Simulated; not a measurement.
## A computed series for PbS: pressure series

Base system: PbS in the rock salt structure (space group Fm-3m, No. 225; a = 5.845 Å).

Cell and atoms are relaxed at each pressure.

Level of theory: LDA (PAW, no SOC).

Computed cases, in order: pressure −2 GPa; 0 GPa (base); pressure 0.9 GPa; pressure 9 GPa.

Problem. Between which two neighbouring cases does the band gap open or close?

Solution. Between 0 GPa (base) (0.06 eV) and pressure 0.9 GPa (zero). The whole series: pressure −2 GPa: 0.19 eV; 0 GPa (base): 0.06 eV; pressure 0.9 GPa: zero; pressure 9 GPa: zero.

With Pb present, leaving out spin-orbit coupling can change the band edges. Load acts through the strain it causes; cell and atoms are relaxed under it. Whether these cells are dynamically stable was not tested. Competing high-pressure phases were not computed. The final runs are not spin-polarised. The zero or small gap of PbS can change with the level of theory.
